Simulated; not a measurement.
Given:

```yaml
crystal:
  lattice:
    - [5.55840, -0.06288, -0.09473]
    - [-0.04592, 3.94084, -0.02827]
    - [-0.13072, -0.05342, 7.40894]
  atoms:
    - { symbol: Ge, position: [0.78224, 0.75079, 0.10562] }
    - { symbol: Ge, position: [0.21776, 0.24921, 0.89438] }
    - { symbol: Ge, position: [0.71902, 0.25151, 0.60719] }
    - { symbol: Ge, position: [0.28098, 0.74849, 0.39281] }
    - { symbol: Rh, position: [0.46960, 0.74962, 0.70177] }
    - { symbol: Rh, position: [0.53040, 0.25038, 0.29823] }
    - { symbol: Rh, position: [0.03376, 0.25180, 0.20206] }
    - { symbol: Rh, position: [0.96624, 0.74820, 0.79794] }
    - { symbol: Rh, position: [0.34016, 0.75220, 0.06803] }
    - { symbol: Rh, position: [0.65984, 0.24780, 0.93197] }
    - { symbol: Rh, position: [0.15888, 0.24863, 0.56885] }
    - { symbol: Rh, position: [0.84112, 0.75137, 0.43115] }
```

No spin polarisation.

Level of theory: r2SCAN, PAW, 500 eV (without spin-orbit coupling), earlier PAW set. Settings: 7×9×5 k-points, 0.05 eV Fermi–Dirac smearing.

Q: What band gap does the calculation give?

A: Zero.

Q: What pressure (mean of the normal stresses, compression positive) does the calculation give?

A: 8.3 GPa.

Q: Estimate the space group.

A: P-1 (No. 2).

The cells carry an imposed strain or load. No phonon test of stability was made. The final runs are not spin-polarised. The cell was made from Rh2Ge (space group Pnma, No. 62) by this change: strain tensor (xx, yy, zz, yz, xz, xy) = (+1.22, −1.74, −2.23, −0.71, −1.73, −1.15) %.
